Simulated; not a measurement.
Data:

```
CELL_PARAMETERS angstrom
      0.01317     2.84217     2.81816
      2.84217     0.01317     2.81816
      2.85534     2.85534     0.00000
ATOMIC_POSITIONS crystal
  Ga 0.00064 0.00064 0.99936
  As 0.24936 0.24936 0.25064
```

Level of theory: PBEsol with spin-orbit coupling, rigid bands (plane waves, PAW). Condition of this run: uniaxial stress along [110] of -1 GPa (compression positive) (the target of the relaxation). How the cell was made: cell and atoms relaxed with PBEsol, then loaded as said.

Predict the hole conductivity mass (n e² τ/σ) at 300 K and low hole density (the non-degenerate limit), by direction if it differs.

0.38 (x), 0.38 (y), 0.37 (z) mₑ, from the diagonal elements of σ. The holes are far from isotropic, though: x and y are not principal axes under this stress, and σ has a large negative xy element. The mass is markedly heavier than these values along [110], the axis of tension, and lighter at right angles to it in the xy plane.

And the band gap?

0.25 eV at this level; semilocal functionals usually fall short of the measured gap.

Rigid bands, one relaxation time for all states, no polarons.
